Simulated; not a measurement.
Starting structure for S on the 1x1 (111) surface of fcc Ag, one in a 1x1 cell, started at the site 'hollow Ag-Ag-Ag over Ag at depth 2.4 Å'.

```
CELL_PARAMETERS angstrom
      2.93338     0.00000     0.00000
     -1.46669     2.54038     0.00000
      0.00000     0.00000    26.50000
ATOMIC_POSITIONS crystal
  Ag 0.33333 0.66667 0.36572
  Ag 0.66667 0.33333 0.45551
  Ag 0.00000 0.00000 0.54449
  Ag 0.33333 0.66667 0.63428
  S  0.00000 0.00000 0.70673
```

Calculation: PBE (plane waves to 420 eV, PAW).

Set-up: 5 atoms, 7.1 Å thick at the start under the adsorbate (thin: gaps and levels are the slab's own); mesh 12x12x1; 0.1 eV smearing; dipole correction on; 2 atoms held, the rest relaxed; start symmetry kept, larger cells not searched; spin-polarised, no spin-orbit, no U, no dispersion correction. Held atoms (counted from 1): 1, 2.

Problem. Which atoms move most when this structure relaxes, how far, and what energy is gained?

Solution. the energy falls by 0.074 eV. The run ends with a moment of 0.0 μB a cell. At the end it is bonded to 3 Ag. In PBE it is, or lies within 0.03 eV of, the lowest of the starts that converged. Moves over a fifth of the largest (Å, atoms counted from 1):…

```json
[
 {"atom": "S5", "Δx": "0.00", "Δy": "0.00", "Δz": "0.22"}
]
```

Path of the relaxation:

```csv
step,E − E_final (eV),largest force component (eV/Å)
1,0.074,0.818
2,0.017,0.401
3,0.000,0.058
4,0.000,0.002
```
